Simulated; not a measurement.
The reference is Ag₂O (space group Pn-3m, No. 224; a = 4.8124 Å). Axes: x, y, z lie along the cube axes.

Level of theory: PBE, PAW, cutoff 420 eV, no spin-orbit coupling.

Before the change:

The pressure is 0.0 GPa. The band gap is zero and the shortest interatomic distance is 2.084 Å.

Perturbation: uniaxial strain ε_zz = +1.80 %, all other strain components held at zero; the atoms relax in the strained cell.

What does the calculation give for the pressure after the change?

The pressure (mean of the normal stresses, compression positive) goes from zero to -1.2 GPa.

How does this affect the energy relative to the base?

The energy goes up by 1.3 meV/atom.

Estimate the effect on the band gap.

The band gap is still zero.

How does this affect the shortest interatomic distance?

The shortest interatomic distance rises by 0.0126 Å, from 2.084 Å to 2.096 Å.

The mesh was chosen for an insulator and is coarse for the gapless case. Stability against distortions was not tested. No Hubbard U is applied, and correlation can decide whether such a compound is a metal. The final runs are not spin-polarised. The zero or small gap of Ag2O can change with the level of theory.
